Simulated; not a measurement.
Start of a relaxation of InTe on InTe (facing Te atop Te, which symmetry holds and which is mostly a maximum against sliding; InTe a predicted or substrate-bound sheet, here free):

```
CELL_PARAMETERS angstrom
      4.31236     0.00000     0.00000
     -2.15618     3.73461     0.00000
      0.00000     0.00000    32.26000
ATOMIC_POSITIONS crystal
  Te 0.66667 0.33333 0.27898
  In 0.33333 0.66667 0.32176
  In 0.33333 0.66667 0.40918
  Te 0.66667 0.33333 0.45195
  Te 0.66667 0.33333 0.54805
  In 0.33333 0.66667 0.59082
  In 0.33333 0.66667 0.67824
  Te 0.66667 0.33333 0.72102
```

All values below come from PBE+D3(BJ) (plane waves to 420 eV, PAW). No spin–orbit coupling. Its k-point mesh 9×9×1, Fermi–Dirac width 0.01 eV. A dipole correction is on.

Held fixed: the whole cell; free forces relaxed under 0.012 eV/Å.

### Question
What does it relax into, and how much energy is released?

### Answer
The energy falls by 0.465 eV, and the end has space group P-6m2, which the start had and the run cannot lower; the largest move of an atom within the cell is 0.497 Å (In6).

```
CELL_PARAMETERS angstrom
      4.31236     0.00000     0.00000
     -2.15618     3.73461     0.00000
      0.00000     0.00000    32.26000
ATOMIC_POSITIONS crystal
  Te 0.66667 0.33333 0.26372
  In 0.33333 0.66667 0.30732
  In 0.33333 0.66667 0.39378
  Te 0.66667 0.33333 0.43733
  Te 0.66667 0.33333 0.56266
  In 0.33333 0.66667 0.60622
  In 0.33333 0.66667 0.69268
  Te 0.66667 0.33333 0.73628
```
